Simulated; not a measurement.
# ZrSe2 under a change: isotropic strain −2.50 %

Start from ZrSe2 in the CdI2 type structure (space group P-3m1, No. 164; a = 3.6598 Å, c = 5.8412 Å; layered, stacked along the Cartesian z axis; relaxed with 0.1 eV smearing).

The change: every lattice vector is shortened by 2.50 %, atoms relaxed at fixed cell.

Computed with an electronic-structure code, PBEsol-D3(BJ), PAW, cutoff 420 eV, spin-orbit coupling left out. k-mesh 18×18×10 (Γ-centred); smearing 0.1 eV (Fermi–Dirac).

| quantity | base | changed | shift |
|---|---|---|---|
| volume per atom | 22.59 Å³ | 20.93 Å³ | -1.652 Å³ |
| shortest interatomic distance | 2.655 Å | 2.629 Å | -0.0265 Å |
| energy relative to the base (free energy F) | 0 meV/atom | +21 meV/atom | +21 meV/atom |
| pressure (mean of the normal stresses, compression positive) | 0.0 GPa | 4.4 GPa | +4.4 GPa |
| band gap | zero | zero | – |
| largest internal atomic displacement | – | 0.065 Å | – |

Stability against distortions was not tested. All final runs are without spin polarisation. Measured ZrSe2 is a semiconductor: the zero gap of the base is an error of this level of theory, at which the bands overlap.
